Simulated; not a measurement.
## MgSe: energy against strain

MgSe (rock salt, Fm-3m, 20.888 Å³/atom at rest, cube axes along x, y and z) under a strain ε along a cube axis (axis z), the other axes held. PBE in a plane-wave DFT program (PAW, default set), 420 eV, 10×10×10 Γ-centred mesh, Fermi-Dirac smearing 0.05 eV; ions are relaxed within the symmetry of each cell.

Here s stands for strain and y for E less E0.

| strain (%) | E less E0 (meV/atom) |
|---|---|
| -1.50 | 1.79 |
| -1.00 | 0.78 |
| -0.50 | 0.19 |
| 0.00 | 0.00 |
| 0.50 | 0.18 |
| 1.00 | 0.71 |
| 1.50 | 1.56 |
| 3.00 | ? |

Task: Using a parabola, estimate the missing y at s = 3.00 from the other rows, showing the fit.

Result: Least squares gives y = 0.000 - 0.0600·s + 0.7448·s². Residuals (row less fit): 0.024, -0.025, -0.026, 0.000, 0.024, 0.025, -0.026; standard error 0.031 (degrees of freedom: 4). Twice the quadratic coefficient over the volume, 2 × 0.7448 meV × 10⁴ × 0.1602 / 20.888 Å³, is the elastic constant C11 = 114 ± 2 GPa. At the withheld row, y = 0.000 - 0.0600 × 3.0 + 0.7448 × 3.0² = 6.523 meV/atom. The calculation gives 5.92 meV/atom, 0.603 meV/atom below the prediction (10.2 % of the range of y in the table). The row lies outside the fitted rows, so this is an extrapolation. From the scatter of the fitted rows alone, a prediction at this place has a standard error of 0.117 meV/atom, so the miss is 5.2 times that.

One order more, fitted to all 13 runs of the series, follows each within 0.01, so the miss is the next term of a smooth law. Rows are the converged runs of the series near zero and its far end; series whose fitted rows scatter by over a few per cent of the range, as at a crossing or softening among them, aren't shown in this form. Most that stay on the fit to the last digits aren't either.
